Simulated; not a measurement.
## MnCl2: magnetic orders

The parent structure is MnCl₂ (space group R-3m, No. 166; a = 3.669 Å, c = 17.433 Å (hexagonal axes); ferromagnetic; layered, stacked along the Cartesian z axis).

Each order is relaxed in cell and atoms; arrows give the starting signs on the magnetic atoms.

Calculations: r2SCAN+rVV10, no spin-orbit coupling.

Notes on the quantities. space group: of the atoms, moments ignored. q: in the reciprocal axes of the primitive rhombohedral cell, not the hexagonal one; both ↑↓ orders have stripes of alternating spin within each layer and differ in how the layers stack.

```tsv
change	shortest interatomic distance	band gap	space group
base	4.785 bohr	2.72 eV	R-3m (No. 166)
↑↓ start, q = (0, 0, 1/2), 6 atoms	4.778 bohr	3.01 eV	C2/m (No. 12)
non-magnetic	___	___	R-3m (No. 166)
↑↓ start, q = (0, 1/2, 1/2), 6 atoms	4.778 bohr	3.05 eV	C2/m (No. 12)
```

Question: What belongs in the blanks?

Answer: 
- non-magnetic, shortest interatomic distance: 4.409 bohr
- non-magnetic, band gap: zero

The magnetic state is the one reached from the starting moments; the real material's order can differ, and small cells can't hold many antiferromagnetic ones. Stability against distortions was not tested. No Hubbard U is applied, and correlation can decide whether such a compound is a metal. The ferromagnet's gap joins edges of opposite spin (a spin-flip gap); in the ↑↓ orders the bands of both spins coincide. Spin-polarised in the final run: ↑↓ start, q = (0, 0, 1/2), 6 atoms, base and ↑↓ start, q = (0, 1/2, 1/2), 6 atoms; the other runs are not.
